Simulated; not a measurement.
# bcc Mo (0 0 1) on silicon (0 0 1), B on 5 of 5 substrate sites at each interface (film strained to the substrate, started from cuts of the bulks and a machine-learned relaxation; slabs Si50B10 and Mo48, which can lie off the formulas)

A periodic stack without vacuum, bcc Mo (0 0 1) on silicon (0 0 1), B on 5 of 5 substrate sites at each interface (film strained to the substrate, started from cuts of the bulks and a machine-learned relaxation; slabs Si50B10 and Mo48, which can lie off the formulas): substrate slab Si50B10, film Mo48, surface cells [[-3, -1], [-1, -2]] and [[-2, 2], [-2, -2]], film strained by -3.3 and -3.3 %, outermost planes Si/Si and Mo/Mo as cut, which need not be the usual terminations and can put a slab off its formula.

The start was prepared with a machine-learned potential, and the result is one local minimum, with the in-plane cell held and forces under 0.04 eV/Å; the film can end far from its bulk form.

Method: PBE (plane waves to 420 eV, PAW). Spin–orbit coupling is left out; the runs are not spin-polarised; PBE gaps are too small against experiment. Its k-point mesh 3×3×1, Fermi–Dirac width 0.05 eV.

interface area: 74.8 Å²
period: 24.28 Å
heights between the nearest atoms of the two slabs at the two interfaces: 0.33 and 0.38 Å
B–Mo contacts across the interfaces within 1.22 times the sum of covalent radii: 50, mean 2.27 Å
Mo–Si contacts across the interfaces within 1.22 times the sum of covalent radii: 32, mean 2.69 Å
hole barrier (PBE): 0.28 eV
electron barrier (PBE): 0.33 eV

```
CELL_PARAMETERS angstrom
      8.64898     0.00041    -0.01623
     -0.00059     8.64724    -0.16738
     -0.65632    -3.08267    24.34885
ATOMIC_POSITIONS crystal
  Si 0.77614 0.59893 0.06968
  Si 0.45184 0.79616 0.06981
  Si 0.61355 0.19136 0.04655
  Si 0.20821 0.40082 0.06736
  Si 0.02011 0.99221 0.06807
  B  0.60978 0.67675 0.01563
  B  0.34470 0.92013 0.00838
  B  0.35495 0.41909 0.00398
  B  0.87249 0.42808 0.00764
  B  0.86228 0.92705 0.00463
  Si 0.92138 0.34075 0.17563
  Si 0.52492 0.54056 0.17850
  Si 0.72375 0.94571 0.17822
  Si 0.32903 0.14013 0.17463
  Si 0.12339 0.73932 0.17618
  Si 0.70397 0.39990 0.11878
  Si 0.32316 0.61743 0.12163
  Si 0.53656 0.03500 0.11749
  Si 0.11986 0.21855 0.12130
  Si 0.91516 0.81821 0.12182
  Si 0.83496 0.68924 0.29013
  Si 0.43028 0.88734 0.28939
  Si 0.63455 0.29105 0.28981
  Si 0.22962 0.48322 0.28876
  Si 0.03858 0.08467 0.28798
  Si 0.62928 0.76676 0.23409
  Si 0.23203 0.96294 0.23070
  Si 0.42767 0.36316 0.23334
  Si 0.02582 0.56252 0.23246
  Si 0.83113 0.16623 0.23406
  Si 0.94764 0.43326 0.40174
  Si 0.53618 0.63436 0.40282
  Si 0.74411 0.03471 0.39566
  Si 0.34085 0.24277 0.40412
  Si 0.15144 0.83076 0.40499
  Si 0.73805 0.51482 0.34755
  Si 0.33601 0.70629 0.34457
  Si 0.53248 0.11545 0.34470
  Si 0.13794 0.30532 0.34516
  Si 0.94808 0.90864 0.34566
  Si 0.83415 0.75408 0.50054
  Si 0.47341 0.00031 0.51962
  Si 0.62680 0.35792 0.50774
  Si 0.19171 0.60534 0.54962
  Si 0.03259 0.14612 0.50368
  Si 0.63942 0.86954 0.45256
  Si 0.26036 0.05740 0.45996
  Si 0.42213 0.47650 0.46419
  Si 0.06113 0.64619 0.46195
  Si 0.83807 0.25539 0.45380
  B  0.82819 0.51322 0.61784
  B  0.57286 0.75876 0.61335
  B  0.82257 0.02392 0.62030
  B  0.32725 0.50481 0.61633
  B  0.08206 0.77497 0.61263
  Si 0.69281 0.60727 0.55362
  Si 0.43375 0.75348 0.54335
  Si 0.55839 0.24659 0.58529
  Si 0.09170 0.24919 0.59328
  Si 0.96810 0.94614 0.55732
  Mo 0.58703 0.80129 0.71167
  Mo 0.08282 0.80010 0.71307
  Mo 0.33499 0.55727 0.71380
  Mo 0.58788 0.30293 0.71280
  Mo 0.83360 0.55781 0.71355
  Mo 0.08262 0.30586 0.71303
  Mo 0.33921 0.04878 0.71177
  Mo 0.82931 0.05090 0.71377
  Mo 0.57872 0.52321 0.64146
  Mo 0.07780 0.53054 0.63674
  Mo 0.33177 0.27988 0.64957
  Mo 0.57230 0.01682 0.63381
  Mo 0.82558 0.27908 0.64347
  Mo 0.07929 0.02459 0.64905
  Mo 0.32757 0.76383 0.64087
  Mo 0.82972 0.77455 0.63572
  Mo 0.59518 0.85738 0.84508
  Mo 0.09545 0.85776 0.84394
  Mo 0.34540 0.60753 0.84399
  Mo 0.59558 0.35709 0.84412
  Mo 0.84543 0.60775 0.84456
  Mo 0.09513 0.35590 0.84309
  Mo 0.34578 0.10642 0.84483
  Mo 0.84504 0.10831 0.84506
  Mo 0.58987 0.58078 0.77999
  Mo 0.08991 0.57996 0.77921
  Mo 0.34009 0.32907 0.77888
  Mo 0.58867 0.08113 0.78000
  Mo 0.83947 0.33030 0.77853
  Mo 0.09058 0.08116 0.78005
  Mo 0.34003 0.83203 0.77889
  Mo 0.83959 0.83151 0.77901
  Mo 0.60598 0.91714 0.98820
  Mo 0.10780 0.90811 0.97424
  Mo 0.35930 0.65878 0.97756
  Mo 0.60771 0.41538 0.98683
  Mo 0.85327 0.66532 0.97761
  Mo 0.10490 0.41354 0.97390
  Mo 0.36338 0.16161 0.98162
  Mo 0.85102 0.16517 0.98115
  Mo 0.60091 0.63612 0.91449
  Mo 0.10107 0.63422 0.90981
  Mo 0.35366 0.38155 0.90882
  Mo 0.60093 0.13604 0.91414
  Mo 0.84676 0.38413 0.90967
  Mo 0.10138 0.13481 0.91189
  Mo 0.35511 0.88399 0.91022
  Mo 0.84817 0.88578 0.90922
```
